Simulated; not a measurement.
Input and output of a self-consistent single point for GaP (R3m, 2 atoms in the cell) (unnamed code).

Level of theory: PBE (plane waves, PAW; the unnamed code).

The change in words: lattice scaled by 0.98; kpoints.mp_grid.grid: 8 8 8 → 18 18 18. Reference geometry:
```yaml
crystal:
  lattice:
    - [0.00000, 2.73318, 2.73318]
    - [2.73318, 0.00000, 2.73318]
    - [2.73318, 2.73318, 0.00000]
  atoms:
    - { symbol: Ga, position: [0.00528, 0.00528, 0.00528] }
    - { symbol: P, position: [0.25000, 0.25000, 0.25000] }
```

Reference input (self-consistent single point, DFT, PBE, plane waves, default PAW files): basis.ecutwfc = 420 eV; kpoints.mp_grid.grid = 8 8 8; hamiltonian.xc = pbe; hamiltonian.pseudopotentials = {kind: paw} (the program's default PAW files); scf.occupations.method = fermi_dirac; scf.occupations.width = 0.02 eV. This run's input differs from it in these lines:

Unnamed-code input:
```diff
@@ -2,5 +2,5 @@
   lattice:
-    - [0.000000, 2.733175, 2.733175]
-    - [2.733175, 0.000000, 2.733175]
-    - [2.733175, 2.733175, 0.000000]
+    - [0.000000, 2.678512, 2.678512]
+    - [2.678512, 0.000000, 2.678512]
+    - [2.678512, 2.678512, 0.000000]
   atoms:
@@ -11,3 +11,3 @@
 kpoints:
-  mp_grid: { grid: [8, 8, 8] }
+  mp_grid: { grid: [18, 18, 18] }
 hamiltonian:
```

Output, abridged:

```
SCF iter   1: F=—  HF=-4539.473841 eV  |F-HF|=—  |Δ(HF+E_count)|=         —  Δρ=1.59e-3  dr2=1.29e-3  ethr=1.77e-3  ⟨swp⟩=6.4  Hψ=51721  notcnv=0
all-band conjugate gradients solve this SCF's bands
preconditioner: auto → none
SCF iter   2: F=—  HF=-4539.472784 eV  |F-HF|=—  |Δ(HF+E_count)|=   1.06e-3  Δρ=1.53e-3  dr2=5.40e-4  ethr=7.14e-6  ⟨swp⟩=2.5  Hψ=20106  notcnv=0
SCF iter   3: F=—  HF=-4539.472537 eV  |F-HF|=—  |Δ(HF+E_count)|=   2.47e-4  Δρ=5.73e-4  dr2=7.13e-5  ethr=3.00e-6  ⟨swp⟩=2.0  Hψ=14893  notcnv=0
SCF iter   4: F=—  HF=-4539.472572 eV  |F-HF|=—  |Δ(HF+E_count)|=   3.55e-5  Δρ=1.48e-4  dr2=5.39e-6  ethr=3.96e-7  ⟨swp⟩=2.0  Hψ=12852  notcnv=0
SCF iter   5: F=—  HF=-4539.472571 eV  |F-HF|=—  |Δ(HF+E_count)|=   1.75e-6  Δρ=2.76e-5  dr2=3.80e-7  ethr=2.99e-8  ⟨swp⟩=2.0  Hψ=12666  notcnv=0
SCF iter   6: F=-4539.472571 eV  HF=-4539.472571 eV  |F-HF|=6.03e-8  |Δ(HF+E_count)|=   4.03e-7  Δρ=2.00e-5  dr2=7.84e-8  ethr=5.56e-10  ⟨swp⟩=7.0  Hψ=39983  notcnv=0
SCF 1 converged in 6 iterations: F = -4539.472571 eV  dr2 = 7.84e-8
Free energy (F): -4539.472571 eV
Internal energy: -4539.472571 eV  (E = F + TS)
E sigma→0 (E₀):  -4539.472571 eV
Fermi energy:    8.535608 eV
--- Forces (eV/Å), atoms counted from 1 ---
  atom   1  Ga    -0.35316773    -0.35316773    -0.35316773
  atom   2  P      0.35316922     0.35316922     0.35316922
--- Stress (GPa, compression-positive) ---
        7.717703       1.287903       1.287903
        1.287903       7.717703       1.287903
        1.287903       1.287903       7.717703
  P = ⅓ Tr σ = 7.7177 GPa (77.177 kbar)
  The stress holds the Pulay correction. Without it, at fixed plane waves, as pw.x and ABINIT print it: P = 7.6715 GPa
```

The run converged in 6 iterations. Against the reference run the free energy goes up by 33.5 meV/atom, the pressure goes from 1.84 to 7.72 GPa, the largest force goes from 0.538 to 0.612 eV/Å and the gap on the mesh goes from 1.527 to 1.397 eV.

The starting cell has typed, rounded lattice constants, without a prior relaxation at this level. Its lattice was rescaled by up to half a per cent. One atom was moved a little off its site on purpose. For this run, on top of that: lattice scaled by 0.98. With a pressure of about 8 GPa the cell is away from its equilibrium volume at this level. The unnamed code's pressure includes its estimate of the finite-basis (Pulay) stress.
